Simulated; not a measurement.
Base system: SnS2 in the CdI2 type structure (space group P-3m1, No. 164; a = 3.669 Å, c = 5.806 Å; layered, stacked along the Cartesian z axis). Axes: x lies along a and z along c of the hexagonal cell.

Level of theory: Kohn–Sham DFT with the PBE-D3(BJ) functional, run with PAW and 420 eV plane waves, scalar-relativistic without spin-orbit coupling.

Modification: a pure shear with ε_xy = ε_yx = 0.0391; the atoms relax in the strained cell.

### Question
Predict the stress tensor and what it implies for the stiffness.

### Answer
Stress of the strained cell less that of the base (GPa, compression positive):
```
   0.09   -3.65    0.11
  -3.65    0.76   -0.01
   0.11   -0.01   -0.03
```

Then −Δσ/γ with γ = 2ε = 0.0782 gives secant stiffness values (nonlinear terms included at this strain): C66 ≈ 47 GPa.

As a check, the harmonic strain energy −½ V₀ Δσ:ε is 20 meV/atom; the computed energy rise is 20 meV/atom.

No phonon test of stability was made.
